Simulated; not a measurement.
Run on Mg2NF (I4_1/amd, lowered to Imm2 by moving one atom; 8 atoms in the cell): relaxation of the atoms.

Computed with LDA (PW92), default PAW files made with PBE (plane waves).

The change in words: one atom moved by 0.15 angstrom; relax: default → atoms; relax.f_tol: default → 0.001 eV/Å. Reference geometry:
```
Mg2NF
1.0
   -2.09356     2.09356     5.04546
    2.09356    -2.09356     5.04546
    2.09356     2.09356    -5.04546
Mg N F
4 2 2
Direct
  0.21236   0.21236   0.00000
  0.96236   0.46236   0.50000
  0.53764   0.03764   0.50000
  0.78764   0.78764   0.00000
  0.00000   0.00000   0.00000
  0.75000   0.25000   0.50000
  0.50000   0.50000   0.00000
  0.25000   0.75000   0.50000
```

Reference input (self-consistent single point, DFT, LDA (PW92), plane waves, default PAW files made with PBE): basis.ecutwfc = 420 eV; kpoints.mp_grid.grid = 8 8 8; hamiltonian.xc = lda; hamiltonian.pseudopotentials = {kind: paw} (the program's default PAW files); scf.occupations.method = fermi_dirac; scf.occupations.width = 0.02 eV. This run's input differs from it in these lines:

```diff
@@ -6,3 +6,3 @@
   atoms:
-    - { symbol: Mg, position_ang: [0.000000, -0.000000, 2.142906] }
+    - { symbol: Mg, position_ang: [-0.000000, 0.000000, 2.292907] }
     - { symbol: Mg, position_ang: [0.000000, 2.093562, 4.665634] }
@@ -23,2 +23,4 @@
   occupations: { method: fermi_dirac, width: 0.02 eV }
+relax:
+  f_tol: 0.001
 output:
```

Log, with long lists cut:

```
   [... SCF lines of the steps left out ...]
relax step   1: F+E_penalty+E_count = -9951.33684844 eV  Δ(F+E_penalty+E_count) = +0.000e0 eV  max|allowed force component| = 9.620e-1 eV/Å  Δτ_max = 0.0000 Å  (8 SCF iters, dr2 threshold 1.00e-7 eV, accepted)
relax step   2: F+E_penalty+E_count = -9951.39377838 eV  Δ(F+E_penalty+E_count) = -5.693e-2 eV  max|allowed force component| = 4.908e-1 eV/Å  Δτ_max = 0.0647 Å  (5 SCF iters, dr2 threshold 5.78e-5 eV, accepted)
relax step   3: F+E_penalty+E_count = -9951.40211269 eV  Δ(F+E_penalty+E_count) = -8.334e-3 eV  max|allowed force component| = 4.331e-1 eV/Å  Δτ_max = 0.0889 Å  (6 SCF iters, dr2 threshold 1.51e-5 eV, accepted)
relax step   4: F+E_penalty+E_count = -9951.41779790 eV  Δ(F+E_penalty+E_count) = -1.569e-2 eV  max|allowed force component| = 5.147e-3 eV/Å  Δτ_max = 0.0377 Å  (5 SCF iters, dr2 threshold 4.88e-5 eV, accepted)
relax step   5: F+E_penalty+E_count = -9951.41779838 eV  Δ(F+E_penalty+E_count) = -4.771e-7 eV  max|allowed force component| = 4.245e-3 eV/Å  Δτ_max = 0.0000 Å  (5 SCF iters, accepted)
relax step   6: F+E_penalty+E_count = -9951.41780730 eV  Δ(F+E_penalty+E_count) = -8.924e-6 eV  max|allowed force component| = 3.371e-4 eV/Å  Δτ_max = 0.0032 Å  (6 SCF iters, accepted)
the relaxation is at rest under the 4 symmetry operations that the run kept from its start: a minimum is not shown …
Free energy (F): -9951.417807 eV
Internal energy: -9951.417807 eV  (E = F + TS)
E sigma→0 (E₀):  -9951.417807 eV
Fermi energy:    8.328833 eV
--- Forces (eV/Å), atoms counted from 1 ---
  atom   1  Mg     0.00000000     0.00000000    -0.00003440
  atom   2  Mg     0.00000000     0.00000000    -0.00007304
  atom   3  Mg     0.00000000     0.00000000    -0.00006450
  atom   4  Mg     0.00000000     0.00000000    -0.00004881
  atom   5  N      0.00000000     0.00000000    -0.00000592
  atom   6  N      0.00000000     0.00000000    -0.00004836
   [... lines left out ...]
    - { symbol: Mg, position: [0.7898678538434389, 0.7898678538434389, 0.0] }
    - { symbol: N, position: [0.00185776253095645, 0.00185776253095645, 0.0] }
    - { symbol: N, position: [0.7518626209876069, 0.25186262098760714, 0.49999999999999994] }
    - { symbol: F, position: [0.5018702471024444, 0.5018702471024444, 0.0] }
    - { symbol: F, position: [0.25182990707029235, 0.7518299070702922, 0.49999999999999994] }
```

The run converged. 

Summary of the result:
- Free energy E − TS (on the zero of these files): -9951.4178 eV
- Top of the valence band (on the code's own zero): 7.20 eV
- Gap on the k-point mesh: 2.20 eV
- Pressure: -5.12 GPa
- Relaxation steps: 6

The starting cell comes from a database of computed structures (which also holds hypothetical and non-ambient phases and stackings), without a prior relaxation at this level. Its lattice was rescaled by up to half a per cent. For this run, on top of that: one atom moved by 0.15 angstrom. The relaxation keeps the symmetry of its start, so its end need not be a minimum. The program's pressure includes its estimate of the finite-basis (Pulay) stress. Without the estimate this run gives -5.75 GPa.

Cost on one core of a shared machine: roughly 3 min.

Keys are those of the program.
